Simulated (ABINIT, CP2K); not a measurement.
An ABINIT input for a self-consistent single point of SiSe2 (Ibam, 6 atoms in the cell) (DFT, PBE, plane waves, norm-conserving pseudopotentials (PseudoDojo nc-sr-05 PBE standard)):

```
# SiSe2, PseudoDojo nc-sr-05 PBE standard
pp_dirpath "./"
pseudos "Si.upf, Se.upf"
acell 3*1.0 Angstrom
rprim
        -3.3720650000    4.7715450000    2.9649570000
         3.3720650000   -4.7715450000    2.9649570000
         3.3720650000    4.7715450000   -2.9649570000
natom 6
ntypat 2
znucl 14 34
typat 1 1 2 2 2 2
xcart
         0.0000000000   -0.0000000000    8.4044350519
         0.0000000000   -0.0000000000    2.8014783506
         2.4121626155   -2.2787543143    5.6029567013
         3.9601167090   11.2956675557    0.0000000000
         2.4121626155    2.2787543143    0.0000000000
         3.9601167090    6.7381589270    5.6029567013
ecut 1170 eV
occopt 1
nband 39
kptopt 1
ngkpt 3 3 3
nshiftk 1
shiftk 0 0 0
nstep 100
tolvrs 1.0e-10
prtwf 0
prtden 0
```

**Question.** Write the same calculation as an input for CP2K.

**Answer.** This is the input that was run; spellings and numerical settings could be chosen otherwise.

```
&GLOBAL
  PROJECT run
  RUN_TYPE ENERGY_FORCE
  PRINT_LEVEL MEDIUM
&END GLOBAL
&FORCE_EVAL
  METHOD Quickstep
  STRESS_TENSOR ANALYTICAL
  &DFT
    BASIS_SET_FILE_NAME BASIS_MOLOPT
    POTENTIAL_FILE_NAME GTH_POTENTIALS
    &QS
      METHOD GPW
      EPS_DEFAULT 1E-11
    &END QS
    &MGRID
      CUTOFF 400
      REL_CUTOFF 50
      NGRIDS 4
    &END MGRID
    &SCF
      SCF_GUESS ATOMIC
      EPS_SCF 1E-6
      MAX_SCF 100
      ADDED_MOS 6
      &DIAGONALIZATION
        ALGORITHM STANDARD
      &END DIAGONALIZATION
      &MIXING
        METHOD BROYDEN_MIXING
        ALPHA 0.3
        NBUFFER 10
        BETA 1
      &END MIXING
    &END SCF
    &KPOINTS
      SCHEME MONKHORST-PACK 3 3 3
    &END KPOINTS
    &XC
      &XC_FUNCTIONAL PBE
      &END XC_FUNCTIONAL
    &END XC
    &PRINT
      &MO
        EIGENVALUES T
        OCCUPATION_NUMBERS T
        NDIGITS 8
        FILENAME mo
        &EACH
          QS_SCF 0
        &END EACH
        ADD_LAST NUMERIC
      &END MO
      &MULLIKEN ON
      &END MULLIKEN
    &END PRINT
  &END DFT
  &SUBSYS
    &CELL
      ABC 6.55205600 6.55205596 6.55205565
      ALPHA_BETA_GAMMA 118.05086883 86.51996120 126.18862905
      PERIODIC XYZ
    &END CELL
    &COORD
      Si       2.01256800     3.96601275     0.00000000
      Si       0.67085600     1.32200425     0.00000000
      Se      -0.19340152     3.42300760     0.34648356
      Se       3.27454052    -1.66167760     5.16112344
      Se       0.22123260    -0.11226524     1.73836600
      Se       2.85990640     1.87359524     3.76924100
    &END COORD
    &KIND Si
      BASIS_SET DZVP-MOLOPT-SR-GTH
      POTENTIAL GTH-PBE-q4
    &END KIND
    &KIND Se
      BASIS_SET DZVP-MOLOPT-SR-GTH
      POTENTIAL GTH-PBE-q6
    &END KIND
  &END SUBSYS
  &PRINT
    &FORCES ON
    &END FORCES
    &STRESS_TENSOR ON
    &END STRESS_TENSOR
  &END PRINT
&END FORCE_EVAL
```

Basis settings and potentials, where a program has them, do not carry over. This input uses DFT PBE, GPW, DZVP-MOLOPT-SR-GTH basis, GTH-PBE potentials (GTH_POTENTIALS).

The starting cell comes from a database of computed structures (which also holds hypothetical and non-ambient phases and stackings), without a prior relaxation at this level. Its lattice was rescaled by a random factor within 2.5 % of one.
